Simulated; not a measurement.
This input is the reference run, Cu3N (space group Pm-3m, No. 221), computed with LDA, no spin-orbit coupling:

Input:
```yaml
crystal:
  lattice:
    - [3.7208544877, 0, 0]
    - [0, 3.7208544877, 0]
    - [0, 0, 3.7208544877]
  atoms:
    - { symbol: Cu, position: [0.5, 0, 0] }
    - { symbol: Cu, position: [0, 0.5, 0] }
    - { symbol: Cu, position: [0, 0, 0.5] }
    - { symbol: N, position: [0, 0, 0] }
basis: { ecutwfc: 420, ecutrho_ratio: 4, xc_grid: 2, fft_grid_basis: typed }
kpoints: { mp_grid: { grid: [13, 13, 13] } }
hamiltonian:
  xc: lda
  dispersion: none
  pseudopotentials: { kind: paw }
scf: { occupations: { method: fermi_dirac, width: 0.05 }, convergence: { dr2_threshold: 0.0000000004 } }
output: { forces: true, stress: true }
checkpoint: { write: state.ck, write_every: 1000 }
```

Q: Write the input for this change: uniaxial strain ε_zz = +0.60 %, all other strain components held at zero, atoms relaxed at fixed cell.

A: 
Input:
```yaml
crystal:
  lattice:
    - [3.7208544877, 0, 0]
    - [0, 3.7208544877, 0]
    - [0, 0, 3.7431796146]
  atoms:
    - { symbol: Cu, position: [0.5, 0, 0] }
    - { symbol: Cu, position: [0, 0.5, 0] }
    - { symbol: Cu, position: [0, 0, 0.5] }
    - { symbol: N, position: [0, 0, 0] }
basis: { ecutwfc: 420, ecutrho_ratio: 4, xc_grid: 2, fft_grid_basis: typed }
kpoints: { mp_grid: { grid: [13, 13, 13] } }
hamiltonian:
  xc: lda
  dispersion: none
  pseudopotentials: { kind: paw }
scf: { occupations: { method: fermi_dirac, width: 0.05 }, convergence: { dr2_threshold: 0.0000000004 } }
relax: { f_tol: 0.005, max_steps: 50 }
output: { forces: true, stress: true }
checkpoint: { write: state.ck, write_every: 1000 }
```
This is the input that was run.

No phonon test of stability was made. The final runs are not spin-polarised.
